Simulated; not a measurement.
TiO2: element substitutions

Start from TiO₂ in the anatase structure (space group I4_1/amd, No. 141; a = 3.770 Å, c = 9.555 Å).

Each row replaces one element on all its sites; cell and atoms are relaxed.

Levels (PAW, earlier PAW set): PBEsol (420 eV, spin-orbit coupling left out); r2SCAN (500 eV, no spin-orbit coupling); PBEsol+SOC (420 eV, spin-orbit coupling included).

Band gaps by level, all at the geometries relaxed with PBEsol:

```csv
case,PBEsol,r2SCAN,PBEsol+SOC
base,2.11 eV,2.54 eV,2.11 eV
O → Te,zero,zero,zero
Ti → Tl,zero,zero,zero
```

Single points use the geometry relaxed with PBEsol. Differences between runs with and without spin-orbit coupling are approximate. No phonon test of stability was made. As relaxed here, TiTe2 and TlO2 are hypothetical phases, not in the database extracts checked. The runs without spin-orbit coupling are not spin-polarised. TiTe2 changed shape or symmetry markedly on relaxing and may have left the parent's structure type. TiTe2 has a high density of states at the Fermi level and may be magnetic at this level.
